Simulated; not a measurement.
Starting structure for Ag on the 1x1 (10-10) surface of wurtzite GaN (cut with top plane Ga + N), one in a 2x1 cell, started at the site 'hollow Ga'.

Host crystal: wurtzite GaN, with a band gap (PBE, scalar-relativistic without spin-orbit coupling).

```yaml
crystal:
  lattice:
    - [6.43695, 0.00000, 0.00000]
    - [0.00000, 5.24310, 0.00000]
    - [0.00000, 0.00000, 28.50000]
  atoms:
    - { symbol: Ga, position: [0.25000, 0.02811, 0.34683] }
    - { symbol: Ga, position: [0.75000, 0.02811, 0.34683] }
    - { symbol: N, position: [0.25000, 0.37330, 0.33765] }
    - { symbol: N, position: [0.75000, 0.37330, 0.33765] }
    - { symbol: Ga, position: [0.00000, 0.49269, 0.36591] }
    - { symbol: Ga, position: [0.50000, 0.49269, 0.36591] }
    - { symbol: N, position: [0.00000, 0.86834, 0.36879] }
    - { symbol: N, position: [0.50000, 0.86834, 0.36879] }
    - { symbol: Ga, position: [0.00000, 0.00004, 0.43656] }
    - { symbol: Ga, position: [0.50000, 0.00004, 0.43656] }
    - { symbol: N, position: [0.00000, 0.37432, 0.43473] }
    - { symbol: N, position: [0.50000, 0.37432, 0.43473] }
    - { symbol: Ga, position: [0.25000, 0.49484, 0.46645] }
    - { symbol: Ga, position: [0.75000, 0.49484, 0.46645] }
    - { symbol: N, position: [0.25000, 0.87236, 0.46737] }
    - { symbol: N, position: [0.75000, 0.87236, 0.46737] }
    - { symbol: Ga, position: [0.25000, 0.99484, 0.53355] }
    - { symbol: Ga, position: [0.75000, 0.99484, 0.53355] }
    - { symbol: N, position: [0.25000, 0.37236, 0.53263] }
    - { symbol: N, position: [0.75000, 0.37236, 0.53263] }
    - { symbol: Ga, position: [0.00000, 0.50004, 0.56344] }
    - { symbol: Ga, position: [0.50000, 0.50004, 0.56344] }
    - { symbol: N, position: [0.00000, 0.87432, 0.56527] }
    - { symbol: N, position: [0.50000, 0.87432, 0.56527] }
    - { symbol: Ga, position: [0.00000, 0.99269, 0.63409] }
    - { symbol: Ga, position: [0.50000, 0.99269, 0.63409] }
    - { symbol: N, position: [0.00000, 0.36834, 0.63121] }
    - { symbol: N, position: [0.50000, 0.36834, 0.63121] }
    - { symbol: Ga, position: [0.25000, 0.52811, 0.65317] }
    - { symbol: Ga, position: [0.75000, 0.52811, 0.65317] }
    - { symbol: N, position: [0.25000, 0.87330, 0.66235] }
    - { symbol: N, position: [0.75000, 0.87330, 0.66235] }
    - { symbol: Ag, position: [0.12500, 0.12082, 0.72270] }
```

Computed with PBE (plane waves to 420 eV, PAW).

Slab: 33 atoms, 9.3 Å thick at the start under the adsorbate (thin: gaps and levels are the slab's own); k 3x4x1, smearing 0.01 eV, dipole-corrected; 16 atoms held, the rest relaxed; no symmetry held; spin-polarised, no spin-orbit, no U, no dispersion correction. Held atoms (counted from 1): 1, 2, 3, 4, 5, 6, 7, 8, 9, 10, 11, 12, 13, 14, 15, 16.

Problem. Which atoms move most when this structure relaxes, how far, and what energy is gained?

Solution. the energy falls by 0.56 eV. The run ends with a moment of 1.0 μB a cell. At the end it is bonded to Ga + N. In PBE it is, or lies within 0.03 eV of, the lowest of the starts that converged. Moves over a fifth of the largest (Å, atoms counted from 1):

| atom | Δx | Δy | Δz |
|---|---|---|---|
| Ag33 | 0.80 | 0.04 | 0.06 |
| Ga29 | 0.00 | -0.13 | 0.31 |

Path of the relaxation:

```tsv
step	E − E_final (eV)
1	0.557
2	0.220
3	0.076
4	0.026
5	0.006
6	0.001
7	0.000
```
